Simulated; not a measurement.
Base system: InP in the zinc blende structure (space group F-43m, No. 216; a = 5.878 Å). Axes: x, y, z lie along the cube axes.

Level of theory: PBEsol, no spin-orbit coupling.

It is then changed as follows: the cell is scaled by 0.9800 in all directions, atoms relaxed at fixed cell.

Problem. Predict the stress tensor and what it implies for the stiffness.

Solution. Stress of the strained cell less that of the base (GPa, compression positive):
```
   4.66    0.00    0.00
   0.00    4.66    0.00
   0.00    0.00    4.66
```

Then B = −ΔP/(ΔV/V₀) with ΔV/V₀ = -0.0588 gives secant stiffness values (nonlinear terms included at this strain): B ≈ 79 GPa.

As a check, the harmonic strain energy −½ V₀ Δσ:ε is 22 meV/atom; the computed energy rise is 20 meV/atom.

No phonon test of stability was made.
